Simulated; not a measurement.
**A computed series for CdSiP2: pressure series**

The reference is CdSiP2 in the chalcopyrite structure (space group I-42d, No. 122; a = 5.644 Å, c = 10.500 Å).

Cell and atoms are relaxed at each pressure.

Levels (PAW): PBEsol (420 eV, no spin-orbit coupling); r2SCAN (500 eV, no SOC); HSE06 (420 eV, spin-orbit coupling left out).

Band gaps by level, all at the geometries relaxed with PBEsol:

```
case               PBEsol   r2SCAN    HSE06
----------------  -------  -------  -------
base              1.24 eV  1.59 eV  2.00 eV
pressure 0.9 GPa  1.21 eV      ___      ___
pressure 2.1 GPa  1.18 eV      ___      ___
```

Problem. Some entries are withheld; estimate them.

Solution. 
- pressure 0.9 GPa, r2SCAN: 1.57 eV
- pressure 0.9 GPa, HSE06: 1.97 eV
- pressure 2.1 GPa, r2SCAN: 1.53 eV
- pressure 2.1 GPa, HSE06: 1.93 eV

Single points use the geometry relaxed with PBEsol. Load acts through the strain it causes; cell and atoms are relaxed under it. No phonon test of stability was made.
